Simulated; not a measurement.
## A computed series for InAgTe2: point defects

Base system: an 8-atom supercell of InAgTe$_{2}$ in the chalcopyrite structure (space group I-42d, No. 122; a = 6.569 Å, c = 13.004 Å) at its relaxed geometry.

One neutral defect a cell, atoms relaxed at fixed cell.

Calculations: PBE/PAW, scalar-relativistic without spin-orbit coupling, earlier PAW set.

```csv
variant,largest displacement of a host atom from its site in the perfect cell,pressure
perfect supercell,–,0.0 GPa
Ag interstitial (started 2.66 Å from the nearest host atom),…,2.4 GPa
"In interstitial (started 2.66 Å from the nearest host atom), unshaken start",0.09 Å,5.3 GPa
"Li interstitial (started 2.81 Å from the nearest host atom), symmetric start",0.10 Å,2.6 GPa
Ag interstitial (started 2.81 Å from the nearest host atom),0.43 Å,2.4 GPa
In on a Ag site (antisite),0.81 Å,…
```

Question: What belongs in the blanks?

Answer: 
- Ag interstitial (started 2.66 Å from the nearest host atom), largest displacement of a host atom from its site in the perfect cell: 0.16 Å
- In on a Ag site (antisite), pressure: 2.5 GPa

In so small a cell the defect repeats every few ångströms: this is an ordered compound, not a dilute defect. The mesh was chosen for an insulator and is coarse for the gapless case. The Li interstitial kept its site's symmetry and may sit on a saddle. The In interstitial started unshaken on a site without symmetry; the other defects started slightly shaken. All final runs are without spin polarisation.
